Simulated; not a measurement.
Gap of rock salt CdSe, (001) cell, strained to BaO (CdSe held in this type, which need not be the stable form; held in plane at the lattice of BaO), on one geometry relaxed at PBE.

Methods: r2SCAN (plane waves to 500 eV, PAW); HSE06 (plane waves to 420 eV, PAW). Geometries and values that name no level are of the first. Scalar-relativistic, without spin–orbit coupling. Its k-point mesh 8×8×5, Fermi–Dirac width 0.01 eV. HSE06 ran on meshes of its own (5×5×4); its edges and gaps are taken over the mesh and over extra points off it, mostly where PBE has its edges.

```json
[
 {"level": "r2SCAN", "gap (eV)": "(withheld)"},
 {"level": "HSE06", "gap (eV)": "0.14"}
]
```

Fill in the missing entries.


- r2SCAN, gap (eV): 0.00
